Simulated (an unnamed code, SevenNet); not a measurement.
For Y2C (R-3m, No. 166), the machine-learned potential SevenNet-0 (trained on PBE and PBE+U data) gives:

| Quantity | Value |
|---|---|
| lattice parameter a | 3.604 Å |
| c axis length | 18.649 Å |

**Question.** What does r²SCAN-D4 (plane waves, PAW; the unnamed code) give for the same quantities?

**Answer.** 
- lattice constant a: 3.610 Å (goes up by 0.2 %)
- lattice parameter c: 18.318 Å (decreases by 1.8 %)

Changes are worked out from the printed values.

Unless a cell is named, each level is at its own relaxed cell (SevenNet-0 23.31, r²SCAN-D4 22.97 Å³/atom).

The unnamed code's density-functional and Hartree–Fock values are scalar-relativistic unless marked +SOC, with PAW data made under PBE.
